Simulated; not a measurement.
# Effect of biaxial strain +0.83 %, plane normal [111], relaxed out of plane on Mg2Sn

Start from Mg₂Sn (space group Fm-3m, No. 225; a = 6.747 Å; relaxed with 0.1 eV smearing). Axes: x, y, z lie along the cube axes.

Perturbation: tensile biaxial strain of 0.83 % in the plane normal to [111], as in epitaxy on a mismatched substrate; the out-of-plane cell vector and the atoms relax.

Level of theory: DFT with PBEsol, PAW potentials and a 420 eV plane-wave cutoff, no SOC. Settings: 15×15×15 k-points, 0.1 eV Fermi–Dirac smearing.

| quantity | base | changed | shift |
|---|---|---|---|
| volume per atom | 25.60 Å³ | 25.90 Å³ | +0.307 Å³ |
| space group | Fm-3m (No. 225) | R-3m (No. 166) | – |
| shortest interatomic distance | 2.922 Å | 2.918 Å | -0.004 Å |
| energy relative to the base (free energy F) | 0 meV/atom | +1.0 meV/atom | +1.0 meV/atom |
| pressure (mean of the normal stresses, compression positive) | 0.0 GPa | -0.5 GPa | -0.5 GPa |
| band gap | zero | zero | – |
| out-of-plane strain | – | -0.46 % | – |
| ratio −ε⊥/ε∥ | – | 0.55 | – |
| mean in-plane stress (compression positive) | – | -0.8 GPa | – |

Final structure (turned so that z lies along the plane normal):

```yaml
crystal:
  lattice:
    - [4.81054, 0.00000, 0.00000]
    - [2.40527, 4.16605, 0.00000]
    - [2.40527, -1.38868, 3.87754]
  atoms:
    - { symbol: Mg, position: [0.49838, 0.25081, 0.75243] }
    - { symbol: Mg, position: [0.50162, 0.74919, 0.24757] }
    - { symbol: Sn, position: [0.00000, 0.00000, 0.00000] }
```

Stability against distortions was not tested.
